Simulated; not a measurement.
**A computed series for hypothetical P6_3/mmc PbI2: stacking variants**

The parent structure is PbI₂ in the 2H-MoS2 type structure (space group P6_3/mmc, No. 194; a = 4.398 Å, c = 14.845 Å; a hypothetical phase, not in the database extracts checked).

Each stacking is fully relaxed; a/√3 is a third of the long diagonal of a hexagonal layer's cell, and shifts in brackets are in units of the in-plane vectors.

All numbers come from PBE-D3(BJ) (PAW, spin-orbit coupling left out), earlier PAW set.

Notes on the quantities. energy relative to the base: σ→0.

```csv
case,band gap,energy relative to the base,shortest interatomic distance
base,1.99 eV,0 meV/atom,3.261 Å
"one layer a cell, next layer not shifted, start P-6m2",2.07 eV,+25 meV/atom,3.261 Å
"two layers a cell, second turned by 180° and shifted by a/√3 the other way, start P6_3/mmc",2.20 eV,+25 meV/atom,3.261 Å
"two layers a cell, second shifted by a/√3 one way, start P-6m2",2.23 eV,-2 meV/atom,3.261 Å
"two layers a cell, second turned by 180° and shifted by a/√3 one way, start P6_3/mmc",2.18 eV,-1 meV/atom,3.262 Å
"one layer a cell, next layer shifted by a/√3 one way, start R3m",2.25 eV,-2 meV/atom,3.261 Å
```

Spin-orbit coupling, missing from the scalar runs, can matter with I and Pb. No phonon test of stability was made.
